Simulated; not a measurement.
Time series of an NVE run of Mo (bcc), cell Mo54, with the crystal as the starting point, held near 7 GPa [in the run: it stayed crystalline; density 10.31 g/cm³]. All values below come from PBE (plane waves, PAW). Free energies are counted from the first row's. The run used a single k-point; on its last frame a denser k-mesh moved the forces by 0.097 eV/Å rms, the static pressure by 0.49 GPa and the free energy by -7 meV/atom, which is about how far such values are converged.

```csv
t (fs),F − F0 (eV),E_kin (eV),P (GPa)
0.0,0.000,1.962,6.86
63.0,-0.145,2.106,6.85
126.0,-0.139,2.100,6.83
189.0,-0.039,2.001,6.90
252.0,0.058,1.904,6.82
315.0,0.285,1.678,7.04
378.0,0.040,1.922,6.92
441.0,0.226,1.736,7.07
504.0,0.017,1.945,6.86
567.0,0.068,1.894,6.93
630.0,-0.129,2.090,6.78
693.0,-0.094,2.055,6.83
756.0,0.196,1.766,6.99
819.0,-0.427,2.388,6.66
882.0,-0.223,2.183,6.81
945.0,-0.075,2.036,6.74
1008.0,0.051,1.911,6.93
1071.0,-0.060,2.021,6.85
1134.0,-0.019,1.981,6.90
1197.0,-0.019,1.980,6.96
1260.0,-0.040,2.001,6.82
1323.0,0.184,1.778,7.00
1386.0,0.153,1.809,6.96
1449.0,0.025,1.937,6.97
1512.0,0.041,1.921,6.91
1575.0,0.034,1.927,6.87
1638.0,-0.212,2.173,6.81
1701.0,-0.007,1.968,6.83
1764.0,0.094,1.867,6.93
1827.0,-0.179,2.140,6.76
1890.0,-0.028,1.989,6.85
1953.0,0.047,1.914,6.91
2016.0,-0.094,2.055,6.80
2079.0,-0.063,2.024,6.82
2142.0,-0.094,2.055,6.78
2205.0,-0.001,1.962,6.89
2268.0,-0.158,2.119,6.78
2331.0,0.257,1.705,7.05
2394.0,-0.037,1.999,6.82
2457.0,0.043,1.919,6.93
2520.0,0.123,1.839,6.93
2583.0,0.103,1.859,6.88
2646.0,-0.008,1.970,6.91
2709.0,-0.049,2.010,6.79
2772.0,0.172,1.790,6.94
2835.0,-0.065,2.027,6.75
2898.0,0.098,1.864,6.89
2961.0,-0.240,2.201,6.71
3024.0,-0.030,1.991,6.78
3087.0,-0.089,2.050,6.83
3150.0,-0.101,2.062,6.76
3213.0,0.093,1.869,6.90
3276.0,-0.108,2.069,6.82
3339.0,0.186,1.776,6.90
3402.0,-0.241,2.202,6.75
3465.0,-0.009,1.970,6.87
3528.0,0.248,1.714,6.97
3591.0,-0.092,2.053,6.77
3654.0,0.202,1.760,6.90
3717.0,-0.483,2.443,6.67
3780.0,-0.191,2.152,6.73
3843.0,0.215,1.747,6.93
3906.0,0.002,1.959,6.87
3969.0,0.136,1.825,6.88
4032.0,0.014,1.948,6.88
4095.0,0.399,1.563,7.00
4158.0,-0.057,2.018,6.80
4221.0,-0.059,2.020,6.87
4284.0,0.298,1.664,6.98
4347.0,-0.130,2.092,6.75
4410.0,0.091,1.870,6.85
4473.0,-0.156,2.116,6.79
4536.0,-0.297,2.257,6.75
```

Estimate the mean temperature and pressure of the run and judge its energy conservation.

With 3N − 3 = 159 degrees of freedom, T = 2⟨E_kin⟩/((3N − 3)k_B) = 287 K over all steps; mean pressure 6.86 ± 0.01 GPa; F + E_kin drifts by 0.00 meV/atom per ps, negligible against the kinetic energy of 36 meV/atom.
